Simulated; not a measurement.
Base system: MoTe2 in the 2H-MoS2 type structure (space group P6_3/mmc, No. 194; a = 3.497 Å, c = 13.696 Å; layered, stacked along the Cartesian z axis).

(Cell as relaxed with PBE-D3(BJ).)

Levels (PAW): PBE-D3(BJ) (420 eV, no spin-orbit coupling); r2SCAN+rVV10 (500 eV, without spin-orbit coupling).

Each level relaxes its own structure.

```
base                 PBE-D3(BJ)  r2SCAN+rVV10
-------------------  ----------  ------------
volume per atom        24.17 Å³      25.68 Å³
lattice parameter a  6.608 bohr    6.694 bohr
band gap                0.60 eV       0.87 eV
```

Perturbation: Se takes the place of Te on all its sites; the structure is relaxed again.

| quantity | PBE-D3(BJ) | r2SCAN+rVV10 |
|---|---|---|
| shift of the gap caused by the change | +0.14 eV | ___ |
| volume per atom | 19.73 Å³ | ___ |
| band gap | 0.74 eV | ___ |
| c/a ratio | 3.885 | ___ |

Problem. What does r2SCAN+rVV10 give?

Solution. 
- shift of the gap caused by the change, r2SCAN+rVV10: +0.11 eV
- volume per atom, r2SCAN+rVV10: 20.64 Å³
- band gap, r2SCAN+rVV10: 0.98 eV
- c/a ratio, r2SCAN+rVV10: 3.961

PBE-D3(BJ)'s shift of the gap caused by the change lies 0.03 eV above r2SCAN+rVV10's; PBE-D3(BJ)'s volume per atom lies 0.91 Å³ below r2SCAN+rVV10's (4.4 %); PBE-D3(BJ)'s band gap lies 0.24 eV below r2SCAN+rVV10's; PBE-D3(BJ)'s c/a ratio lies 0.076 below r2SCAN+rVV10's. Neither level is exact; r2SCAN+rVV10 is the comparison here, not a measurement.

Spin-orbit coupling, missing from the scalar runs, can matter with Te. No phonon test of stability was made. The program warned that a D3 coordination switch lies within reach, so dispersion energies are less smooth here.
